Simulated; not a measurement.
InP (I-4m2), PBE with spin-orbit coupling, rigid bands: Condition of this run: biaxial stress in (001) of -1 GPa (compression positive) (the target of the relaxation). band gap 0.53 eV, N_c = 3.19e17 cm⁻³ and N_v = 7.66e18 cm⁻³ at 300 K, conductivity masses along x (a = (0.00, 2.97, 2.90) Å; b = (2.97, 0.00, 2.90) Å; c = (2.97, 2.97, 0.00) Å) of 0.0621 mₑ (electrons) and 0.500 mₑ (holes). Take k_BT = 0.02585 eV.

Question: Find the intrinsic carrier density and the intrinsic Fermi level.

Answer: n_i = √(N_c N_v) exp(−E_g/2k_BT) = 1.56e18 × exp(−10.25) = 5.5e13 cm⁻³. The level lies (k_BT/2) ln(N_v/N_c) = 41 meV from mid-gap (positive towards the conduction band). Each 0.1 eV added to the gap lowers n_i by a factor of 6.9.

Question: What thermal injection velocity √(2k_BT/πm) limits a ballistic channel along the direction named?

Answer: 2.16e7 cm/s for electrons and 7.61e6 cm/s for holes, a ratio of √(m_h/m_e) = 2.84, for dilute carriers.

Rigid, parabolic bands with the computed gap; masses take one relaxation time for all states. Geometry: cell and atoms relaxed with PBEsol.
